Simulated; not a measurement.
```
CELL_PARAMETERS angstrom
     14.00000     0.00000     0.00000
      0.00000    14.00000     0.00000
      0.00000     0.00000     2.59127
ATOMIC_POSITIONS crystal
  C  0.60032 0.49893 0.00000
  C  0.50107 0.60032 0.50000
  C  0.39968 0.50107 0.00000
  C  0.49893 0.39968 0.50000
  C  0.58635 0.55107 0.50000
  C  0.44893 0.58635 0.00000
  C  0.41365 0.44893 0.50000
  C  0.55107 0.41365 0.00000
```

Levels: PBE (plane waves to 420 eV, PAW); r2SCAN (plane waves to 500 eV, PAW). Unmarked values and the geometry are of the first. Mesh 1×1×122. No spin polarisation. Isolated but for its images some 11 Å away. A hypothetical model. It keeps the symmetry and period of its start, so it need not be a minimum against all distortions. Buckling under compression is shut out by symmetry and the short period.

**Question.** Give the properties of this body.

**Answer.** 
| Property | Value |
|---|---|
| largest distance between nuclei across the axis | 2.81 Å |
| PBE gap | 0.07 eV, indirect, from k = 0.146 × 2π/c to the zone edge |
| valence and conduction edges under the vacuum level (PBE) | 4.55 and 4.48 eV |
| r2SCAN gap at this geometry | 0.10 eV |
| axial stiffness dF/dε, mean slope between strains of −1.5 and +1.5 % | 150 nN (far from linear: the force is −1.60 nN at −1.5 %, where the gap has closed, and +2.91 nN at +1.5 %) |
